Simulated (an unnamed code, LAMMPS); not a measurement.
# Si well of 20 atomic layers along [001] in random Si0.7Ge0.3, interfaces sharp

Cell 16.67 × 16.67 × 60.40 Å, Si658Ge134, 792 atoms. Prepared with Tersoff's 1989 multicomponent potential (SiCGe.tersoff) run with LAMMPS: minimisation of the atoms' positions in this fixed cell, which the potential finds stretched (pressure −3.1 GPa). 

That structure was relaxed on for a few steps in the same fixed cell with PBE, support functions at accuracy medium on the grid of 370 eV (unnamed code). Basis: localised support functions (accuracy medium) on a full density matrix. k-points: zone centre alone; occupations: Fermi-Dirac, 0.010 eV; spin polarisation not allowed. No spin-orbit coupling.

### Question
What does DFT change in the classical structure?

### Answer
The energy falls by 0.2 meV an atom over 2 steps; atoms move by 0.009 Å root mean square, 0.03 Å at most. The cell was held fixed, so this says nothing of the lattice constants; forces of about 0.02 eV/Å remain on some atoms.
```json
[
 {"quantity": "4-fold atoms (%)", "classical minimum": "100.0", "after DFT steps": "100.0"},
 {"quantity": "spread of bond angles (°)", "classical minimum": "1.0", "after DFT steps": "1.1"}
]
```
